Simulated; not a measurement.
**Step by step: formation energy of the neutral 4 Ga_Ge in Ge (diamond, Fd-3m)**

We look at the formation energy of the neutral 4 Ga_Ge in Ge (diamond, Fd-3m). Reaction: 60 Ge (diamond) + 4 Ga (Cmce) → cell A.

A: a supercell of 64 sites of Ge (diamond, Fd-3m) with three times Ga on a Ge site (4 Ge at 2.48 Å); Ga on a Ge site (4 Ge at 2.47 Å); the closest two of these centres are 4.1 Å apart, the farthest 10.0 Å; spin state with PBE: run without spin.

Method: PAW, neutral cells at 0 K with nuclei at rest, on structures from PBE. The program runs with its default PAW set. Other levels take these structures. The lattices are those relaxed with PBE, so at other levels the solids can be strained, which adds to the spread. Larger cells are relaxed from a start prepared with the learned potential CHGNet till forces fall under 0.03 eV/Å, which some starts already meet. A dispersion term (D3(BJ), or D4 for r2SCAN) was computed beside these levels and is taken off wherever the name lacks it. The cell is small for its defects, so this is an ordered compound on the host's lattice rather than an isolated defect. Both 64-site cells were run on a 2×2×2 k-mesh, which is coarse for Ge, whose gap closes in PBE. The mesh error cancels only in part between the cells and can be a sizeable share of the formation energy, so the results below are rough.

Total energies of the cells in eV, at zero smearing width. They compare only within one column; the weights balance every element.

```tsv
cell	atoms	weight	r2SCAN	r2SCAN+D4
A: Ge:4 Ga_Ge	64	+1	-273334.06758	-273340.98060
Ge (diamond)	64	−15/16	-275385.04883	-275391.88871
Ga (Cmce)	4	−1	-15161.02595	-15161.62017
```

r2SCAN: (-273334.06758) − 15/16 × (-275385.04883) − (-15161.02595) = 0.442 eV.

r2SCAN+D4: (-273340.98060) − 15/16 × (-275391.88871) − (-15161.62017) = 0.535 eV.
